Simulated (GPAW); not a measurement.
# Short convergence ladders for a (100) slab of ZrB2 (cut from a parent of space group no. 191; 6 atoms in the cell)

```
CELL_PARAMETERS angstrom
      3.18585     0.00000     0.00000
      0.00000     3.54765     0.00000
      0.00000     0.00000    18.59842
ATOMIC_POSITIONS crystal
  Zr 0.25000 0.00000 0.42583
  B  0.75000 0.50000 0.37638
  B  0.75000 0.50000 0.47528
  Zr 0.75000 0.00000 0.57417
  B  0.25000 0.50000 0.52472
  B  0.25000 0.50000 0.62362
```

Base method: PBE, GPAW PAW datasets PBE (gpaw-data 1.0.1) (plane waves; GPAW).

Base settings: mode = pw; ecut = 950 eV; xc = PBE; kpts = 5 4 1; mesh shift (steps) = 0 0 0; occupations.name = fermi-dirac; occupations.width = 0.1 eV; nbands = -12; convergence.density = 1e-05 e/electron; symmetry.symmorphic = false.

The count of work is k-points × plane waves × bands × iterations; it is no time. 

**The vacuum**

The mesh stays at the base's, so the ladder's end is converged at best in this setting alone.

Only quantities that move along the ladder and can be compared are tabulated.

| vacuum between outermost atoms (Å) | free energy less the last step's (meV/atom) | largest difference of a force vector from the last step's (eV/Å) | count of work / last |
|---|---|---|---|
| 3.0 | -18.62 | 0.325 | 0.20 |
| 5.0 | -3.07 | 0.017 | 0.26 |
| 7.0 | -0.38 | 0.003 | 0.33 |
| 10.0 | 0.01 | 0.000 | 0.45 |
| 14.0 | 0.02 | 0.000 | 0.56 |
| 30.0 | 0.00 | 0.000 | 1.0 |

Smallest vacuum between outermost atoms (Å) that holds the forces within 0.005 eV/Å of the last step, with all finer ones: 7.0, at 0.33 of the last step's count of work; the step before is off by 0.017 eV/Å.

Smallest vacuum between outermost atoms (Å) that holds the free energy within 0.5 meV/atom of the last step, with all finer ones: 7.0, at 0.33 of the last step's count of work; the step before is off by 3.1 meV/atom.

**The k-point mesh**

Only quantities that move along the ladder and can be compared are tabulated.

```tsv
kpts	free energy less the last step's (meV/atom)	largest difference of a force vector from the last step's (eV/Å)	count of work / last
2 2 1	71.67	0.877	0.098
4 3 1	1.82	0.044	0.14
5 4 1	0.21	0.106	0.21
6 5 1	3.12	0.099	0.27
8 7 1	1.59	0.058	0.43
12 11 1	0.00	0.000	1.0
```

State of the free energy at the end of the ladder: still drifting one way, by 3.1 meV/atom over the last two steps, so the last step is no safe reference.

Coarsest kpts that holds the forces within 0.02 eV/Å: not settled: the last two steps still differ by 0.058 eV/Å, over half the tolerance, so the ladder does not show it.

**The plane-wave cutoff**

The mesh stays at the base's, so the ladder's end is converged at best in this setting alone.

Only quantities that move along the ladder and can be compared are tabulated.

```tsv
ecut	free energy less the last step's (meV/atom)	count of work / last
475 eV	20.07	0.10
570 eV	11.64	0.15
665 eV	8.07	0.21
950 eV	1.60	0.37
1140 eV	0.34	0.46
1900 eV	0.00	1.0
```

Coarsest ecut that holds the free energy within 5 meV/atom of the last step, with all finer ones: 950 eV, at 0.37 of the last step's count of work; the step before is off by 8.1 meV/atom.

On the base run: the starting cell has typed, rounded lattice constants, without a prior relaxation at this level. The slab is cut from that crystal, and its faces are unrelaxed. Its lattice was rescaled by up to half a per cent. Spin polarisation is off, though cut faces can carry moments; the slab shows no gap. In the base run, forces exceed 1 eV/Å. Without a gap this mesh is coarse (it stands for a supercell whose shortest in-plane vector is 14 Å).
